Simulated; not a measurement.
Start from Na2S in the anti-fluorite structure (space group Fm-3m, No. 225).

```
CELL_PARAMETERS angstrom
      0.00000     3.28397     3.28397
      3.28397     0.00000     3.28397
      3.28397     3.28397     0.00000
ATOMIC_POSITIONS crystal
  Na 0.25000 0.25000 0.25000
  Na 0.75000 0.75000 0.75000
  S  0.00000 0.00000 0.00000
```

Cartesian axes are those of the cell as printed.

Level of theory: PBE (PAW, scalar-relativistic without spin-orbit coupling).

For the base:

| Quantity | Value |
|---|---|
| Band gap | 2.45 eV |

One thing is altered: a pure shear with ε_xy = ε_yx = 0.0171, atoms relaxed at fixed cell.

Predict the new band gap.

The band gap drops by 0.05 eV to 2.40 eV.

The cells carry an imposed strain or load. Stability against distortions was not tested.
